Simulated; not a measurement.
A one-dimensional Al body, 11 atoms a period, off equilibrium:

```yaml
crystal:
  lattice:
    - [14.00000, 0.00000, 0.00000]
    - [0.00000, 14.00000, 0.00000]
    - [0.00000, 0.00000, 9.71264]
  atoms:
    - { symbol: Al, position: [0.60153, 0.50000, 0.00000] }
    - { symbol: Al, position: [0.43004, 0.57832, 0.09091] }
    - { symbol: Al, position: [0.48315, 0.39742, 0.18182] }
    - { symbol: Al, position: [0.58508, 0.55603, 0.27273] }
    - { symbol: Al, position: [0.39847, 0.52920, 0.36364] }
    - { symbol: Al, position: [0.54095, 0.40574, 0.45455] }
    - { symbol: Al, position: [0.54095, 0.59427, 0.54545] }
    - { symbol: Al, position: [0.39847, 0.47080, 0.63636] }
    - { symbol: Al, position: [0.58508, 0.44397, 0.72727] }
    - { symbol: Al, position: [0.48315, 0.60257, 0.81818] }
    - { symbol: Al, position: [0.43004, 0.42168, 0.90909] }
```

These are PBE (plane waves to 420 eV, PAW) values and carry that method's errors. Mesh 1×1×8. No spin polarisation. It repeats along c; a and b span vacuum. A hypothetical model. Fermi–Dirac width 0.05 eV.

**Question.** What forces act on the atoms (eV/Å, in the order given)?

**Answer.** 
```tsv
atom	Fx	Fy	Fz
Al1	0.260	0.000	0.000
Al2	-0.170	0.197	0.000
Al3	-0.037	-0.258	0.000
Al4	0.219	0.141	0.000
Al5	-0.250	0.073	0.000
Al6	0.108	-0.237	0.000
Al7	0.108	0.237	0.000
Al8	-0.250	-0.073	0.000
Al9	0.219	-0.141	0.000
Al10	-0.037	0.258	0.000
Al11	-0.170	-0.197	0.000
```
